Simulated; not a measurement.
An input (PBE (plane waves to 420 eV, PAW, spin-orbit coupling left out)):

Input:
```yaml
crystal:
  lattice:
    - [0, 2.8808375159, 2.8952417035]
    - [2.8808375159, 0, 2.8952417035]
    - [2.8808375159, 2.8808375159, 0]
  atoms:
    - { symbol: Ge, position: [0, 0, 0] }
    - { symbol: Ge, position: [0.25, 0.25, 0.25] }
basis: { ecutwfc: 420, ecutrho_ratio: 4, xc_grid: 2, fft_grid_basis: typed }
kpoints: { mp_grid: { grid: [14, 14, 14] } }
hamiltonian:
  xc: pbe
  dispersion: none
  pseudopotentials: { kind: paw }
scf: { occupations: { method: fermi_dirac, width: 0.05 }, convergence: { dr2_threshold: 0.0000000002 } }
relax: { f_tol: 0.005, max_steps: 50 }
output: { forces: true, stress: true }
checkpoint: { write: state.ck, write_every: 1000 }
```

Question: Which symmetry and how many k-points will the program report, and about how many plane waves at Γ?

Answer: Space group I41/amd (ITA 141) with 16 operations, k-points 244 of 2744, and 941 plane waves at Γ.

Question: And the final pressure?

Answer: -0.29 GPa (compression positive).

The cells carry an imposed strain or load. Whether these cells are dynamically stable was not tested. The cell was made from Ge in the diamond structure (space group Fd-3m, No. 227) by this change: uniaxial strain ε_zz = +0.50 %.
